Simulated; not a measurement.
# A single direct hop of interstitial H in zinc-blende AlN, charge state +1

Consider interstitial H in zinc-blende AlN, charge state +1. All values below come from PBE, PAW (plane waves to 420 eV).

Cell of 64 host sites held at the relaxed PBE lattice; the Γ point alone; Fermi-Dirac width 0.01 eV, spin-restricted; finite-size errors left in. Energies are static. The host's phase is taken as given; its stability against other phases was not computed. The charge state is imposed; whether it is stable for some Fermi level was not computed. Sites that were not tried may lie lower.

Barriers: single points on a 2×2×2 k-point mesh shifted by half a step at the bands' geometries.

```json
[
 {"Route": "a direct jump of one H atom", "Start site over the lowest site run (eV)": "0.00", "Hop (Å)": "1.20", "Forward barrier (eV)": "0.69", "Backward barrier (eV)": "0.69", "Neighbours at the start": "3 Al at 2.02; N at 1.05 Å", "Neighbours at the saddle": "Al at 1.73; 2 N at 1.41 Å", "Saddle order": "not checked, on a symmetry element", "Forward, on the band's own sampling (eV)": "0.70"}
]
```

Paths come from climbing-image nudged elastic band runs.  A band can be held on a symmetry element, so unchecked saddle points there may be too high.

The whole set of runs took around 0.5 core-hours (rough).
